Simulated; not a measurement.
A set of cells, compared by their work function (top / bottom face where they differ).

Cell A: a slab of Cu (fcc, Fm-3m) cut along (111), 17 atoms, hexagonal cell of 4.45 Å (17.1 Å²), symmetry P31m, 11.4 Å thick under 16 Å of vacuum, in-plane vectors held at the crystal's; planes from bottom to top: Cu3 × 5 | C | O; added, foreign or displaced atoms, above the top plane: CO bound through C to 1 Cu at 1.85 Å; spin state with PBE: run without spin, k-point mesh 12×12×1.
```yaml
crystal:
  lattice:
    - [4.44564, 0.00000, 0.00000]
    - [2.22282, 3.85004, 0.00000]
    - [0.00000, 0.00000, 27.39927]
  atoms:
    - { symbol: Cu, position: [0.99996, 0.33333, 0.29256] }
    - { symbol: Cu, position: [0.00000, 0.00000, 0.36818] }
    - { symbol: Cu, position: [0.33333, 0.99731, 0.44466] }
    - { symbol: Cu, position: [0.00467, 0.33333, 0.52102] }
    - { symbol: Cu, position: [0.00000, 0.00000, 0.59472] }
    - { symbol: Cu, position: [0.33333, 0.66671, 0.29256] }
    - { symbol: Cu, position: [0.33333, 0.33333, 0.36887] }
    - { symbol: Cu, position: [0.66936, 0.33333, 0.44466] }
    - { symbol: Cu, position: [0.33333, 0.66200, 0.52102] }
    - { symbol: Cu, position: [0.33333, 0.33333, 0.60065] }
    - { symbol: Cu, position: [0.66671, 0.99996, 0.29256] }
    - { symbol: Cu, position: [0.66667, 0.66667, 0.36818] }
    - { symbol: Cu, position: [0.99731, 0.66936, 0.44466] }
    - { symbol: Cu, position: [0.66200, 0.00467, 0.52102] }
    - { symbol: Cu, position: [0.66667, 0.66667, 0.59472] }
    - { symbol: C, position: [0.33333, 0.33333, 0.66807] }
    - { symbol: O, position: [0.33333, 0.33333, 0.71005] }
```

Cell B: a slab of Cu (fcc, Fm-3m) cut along (111), 17 atoms, hexagonal cell of 4.45 Å (17.1 Å²), symmetry P31m, 11.0 Å thick under 16 Å of vacuum, in-plane vectors held at the crystal's; planes from bottom to top: Cu3 × 5 | C | O; added, foreign or displaced atoms, above the top plane: CO bound through C to 3 Cu at 2.04 Å; spin state with PBE: run without spin, k-point mesh 12×12×1.
```
CELL_PARAMETERS angstrom
      4.44564     0.00000     0.00000
      2.22282     3.85004     0.00000
      0.00000     0.00000    26.92669
ATOMIC_POSITIONS crystal
  Cu 0.00041 0.33333 0.29756
  Cu 0.99930 0.00070 0.37471
  Cu 0.33333 0.00000 0.45198
  Cu 0.00276 0.33333 0.52991
  Cu 0.99879 0.00121 0.60856
  Cu 0.33292 0.66708 0.29756
  Cu 0.33404 0.33333 0.37471
  Cu 0.66667 0.33333 0.45287
  Cu 0.33057 0.66943 0.52991
  Cu 0.33454 0.33333 0.60856
  Cu 0.66667 0.99959 0.29756
  Cu 0.66667 0.66596 0.37471
  Cu 0.00000 0.66667 0.45198
  Cu 0.66667 0.99724 0.52991
  Cu 0.66667 0.66546 0.60856
  C  0.66667 0.33333 0.66080
  O  0.66667 0.33333 0.70441
```

All numbers come from an electronic-structure code, plane waves with PAW, the program's default PAW set, cutoff 420 eV, 500 eV for r2SCAN. The structures are at rest with PBE, within the held lattices; other levels are single points on them. Neutral cells; Fermi-Dirac smearing of at most 0.10 eV in the solids, energies taken to zero width. The lattices are those relaxed with PBE, so at other levels the solids can be strained, which adds to the spread. The structures are the rest points that the relaxations reached, not proven lowest. The d electrons get no Hubbard U. No correction for cell size. A dispersion term ran beside these levels; it doesn't touch the electrons. Vacuum level less Fermi level; the slabs are metallic.

**Question.** Predict the work function (top / bottom face where they differ) (eV) of each cell with r2SCAN.

**Answer.** 
```json
[
 {"system": "A", "r2SCAN": "4.89 / 4.84"},
 {"system": "B", "r2SCAN": "5.70 / 4.85"}
]
```

With r2SCAN the top face's value of B exceeds that of A by 0.81 eV.

**Question.** How do the other levels compare?

**Answer.** 
```csv
cell,PBE
A,4.82
B,5.61 / 4.82
```

With PBE the top face's value of B exceeds that of A by 0.79 eV.
